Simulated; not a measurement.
```
CELL_PARAMETERS angstrom
      4.05397     0.00000     0.00000
      0.00000     4.05397     0.00000
      0.00000     0.00000    56.02979
ATOMIC_POSITIONS crystal
  Zn 0.00000 0.00000 0.00191
  S  0.50000 0.00000 0.02475
  Zn 0.50000 0.50000 0.04753
  S  0.00000 0.50000 0.07027
  Zn 0.00000 0.00000 0.09301
  S  0.50000 0.00000 0.11575
  Zn 0.50000 0.50000 0.13848
  S  0.00000 0.50000 0.16127
  Zn 0.00000 0.00000 0.18411
  Se 0.50000 0.00000 0.20964
  Zn 0.50000 0.50000 0.23517
  Se 0.00000 0.50000 0.26076
  Zn 0.00000 0.00000 0.28634
  Se 0.50000 0.00000 0.31192
  Zn 0.50000 0.50000 0.33749
  Se 0.00000 0.50000 0.36306
  Zn 0.00000 0.00000 0.38862
  Se 0.50000 0.00000 0.41418
  Zn 0.50000 0.50000 0.43974
  Se 0.00000 0.50000 0.46529
  Zn 0.00000 0.00000 0.49084
  Se 0.50000 0.00000 0.51638
  Zn 0.50000 0.50000 0.54193
  Se 0.00000 0.50000 0.56747
  Zn 0.00000 0.00000 0.59301
  Se 0.50000 0.00000 0.61855
  Zn 0.50000 0.50000 0.64409
  Se 0.00000 0.50000 0.66964
  Zn 0.00000 0.00000 0.69518
  Se 0.50000 0.00000 0.72073
  Zn 0.50000 0.50000 0.74628
  Se 0.00000 0.50000 0.77184
  Zn 0.00000 0.00000 0.79739
  Se 0.50000 0.00000 0.82296
  Zn 0.50000 0.50000 0.84853
  Se 0.00000 0.50000 0.87410
  Zn 0.00000 0.00000 0.89968
  Se 0.50000 0.00000 0.92526
  Zn 0.50000 0.50000 0.95085
  Se 0.00000 0.50000 0.97638
```

Levels used, each named beside its values: PBE (plane waves to 420 eV, PAW); HSE06 (plane waves to 420 eV, PAW). Geometries and values that name no level are of the first. No spin–orbit coupling; PBE gaps are too small against experiment. Its k-point mesh 6×6×1, Fermi–Dirac width 0.01 eV. HSE06 ran on meshes of its own (5×5×4); its edges and gaps are taken over the mesh and over extra points off it, mostly where PBE has its edges.

Problem. This cell holds two materials in layers. Name them, and give its gap and band alignment.

Solution. A (001) superlattice of 4 double layers of ZnS and 16 of ZnSe (both in the zinc blende type), in-plane lattice that of ZnSe; the cell holds Zn20S4Se16. Offsets are the edge of ZnSe less that of ZnS.
* **strain of bulk ZnS held on this lattice, in plane and along the normal**: +5.32 %, then -6.40 %
* **PBE gap of the superlattice over the mesh and listed points off it**: 1.21 eV
* **valence offset, ZnSe less ZnS (PBE)**: +0.22 eV
* **conduction offset, ZnSe less ZnS (PBE)**: -0.24 eV
* **alignment (PBE)**: type I (straddling)
* **valence offset, ZnSe less ZnS (HSE06 edges on the PBE line-up)**: +0.29 eV
* **conduction offset, ZnSe less ZnS (HSE06 edges on the PBE line-up)**: -0.24 eV
* **alignment (HSE06 edges on the PBE line-up)**: type I (straddling)
